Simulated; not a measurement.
# Carrier properties of ZnS under load (space group R3m)

Consider the following.

```yaml
crystal:
  lattice:
    - [0.05343, 2.68362, 2.68362]
    - [2.68362, 0.05343, 2.68362]
    - [2.68362, 2.68362, 0.05343]
  atoms:
    - { symbol: Zn, position: [0.00192, 0.00192, 0.00192] }
    - { symbol: S, position: [0.24808, 0.24808, 0.24808] }
```

Computed with PBE with spin-orbit coupling, rigid bands (plane waves, PAW). Condition of this run: biaxial stress in (111) of 3 GPa (compression positive) (the target of the relaxation). How the cell was made: cell and atoms relaxed with PBEsol, then loaded as said.

The band gap is 2.23 eV, the electron conductivity mass (300 K, dilute) is 0.193 mₑ and the hole conductivity mass (300 K, dilute) is 0.74 mₑ. The effective density of states N_c (300 K) is 2.1e18 cm⁻³, the effective density of states N_v (300 K) is 2.6e19 cm⁻³ and the density-of-states mass, electrons is 0.189 mₑ. The density-of-states mass, holes is 1.03 mₑ and the Seebeck coefficient, n-type 1e19 cm⁻³, 300 K is -111 μV/K. The Seebeck coefficient, p-type 1e19 cm⁻³, 300 K comes out as 345 μV/K.

Rigid bands; masses and Seebeck coefficients take one relaxation time τ for all states and one kind of carrier; polarons and phonon drag are left out. Geometry: cell and atoms relaxed with PBEsol.
